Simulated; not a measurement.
ZnS under load (space group Imm2), the program with PBEsol with spin-orbit coupling, rigid bands. Condition of this run: uniaxial stress along [110] of 1 GPa (compression positive) (the target of the relaxation). Band gap 2.05 eV, N_c = 1.85e18 cm⁻³ and N_v = 2.35e19 cm⁻³ at 300 K, conductivity masses along x (a = (-0.01, 2.66, 2.69) Å; b = (2.66, -0.01, 2.69) Å; c = (2.65, 2.65, 0.00) Å) of 0.180 mₑ (electrons) and 0.656 mₑ (holes). Take k_BT = 0.02585 eV.

Task: What thermal injection velocity √(2k_BT/πm) limits a ballistic channel along x?

Result: 1.27e7 cm/s for electrons and 6.64e6 cm/s for holes, a ratio of √(m_h/m_e) = 1.91, for dilute carriers.

Task: Find the intrinsic carrier density and the intrinsic Fermi level.

Result: n_i = √(N_c N_v) exp(−E_g/2k_BT) = 6.59e18 × exp(−39.65) = 4.0e1 cm⁻³. The level lies (k_BT/2) ln(N_v/N_c) = 33 meV from mid-gap (positive towards the conduction band). Each 0.1 eV added to the gap lowers n_i by a factor of 6.9.

Task: A film of it is 8 nm thick, with its normal along x. Estimate the confinement energies in an infinite well.

Result: ħ²π²/(2m t²) = 0.376 eV·nm²/(m/mₑ × t²) gives 32.6 meV for electrons and 8.96 meV for holes, so the gap would widen to about 2.09 eV. Finite barriers and nonparabolic bands lower this, and with several valleys or bands the heaviest mass along the normal sets the lowest level, not this average.

Rigid bands with the computed gap, which PBEsol puts well below the measured one, so the real n_i is lower by many orders of magnitude; masses take one relaxation time for all states.
